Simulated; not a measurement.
A computed series for Rh: response to strain

Consider Rh in the fcc (Cu type) structure (space group Fm-3m, No. 225; relaxed with 0.1 eV smearing).

```
Rh
1.0
    0.00000     1.89079     1.89079
    1.89079     0.00000     1.89079
    1.89079     1.89079     0.00000
Rh
1
Cartesian
  0.00000   0.00000   0.00000
```

Cartesian axes are those of the cell as printed.

Strains are applied to the cell and any free atomic positions relax; under biaxial strain the out-of-plane vector relaxes too.

Method: PBEsol (PAW; 420 eV plane waves; no spin-orbit coupling).

Candidates:
(a) biaxial strain +2.00 %, plane normal [001], relaxed out of plane
(b) biaxial strain +0.50 %, plane normal [001], relaxed out of plane
(c) biaxial strain −1.00 %, plane normal [001], relaxed out of plane

Order them by out-of-plane strain, lowest first.

(a) biaxial strain +2.00 %, plane normal [001], relaxed out of plane (-1.76 %), (b) biaxial strain +0.50 %, plane normal [001], relaxed out of plane (-0.44 %), (c) biaxial strain −1.00 %, plane normal [001], relaxed out of plane (+0.90 %)

No phonon test of stability was made. All final runs are without spin polarisation. Rh lies near a magnetic instability that expansion can trigger; it was not tested.
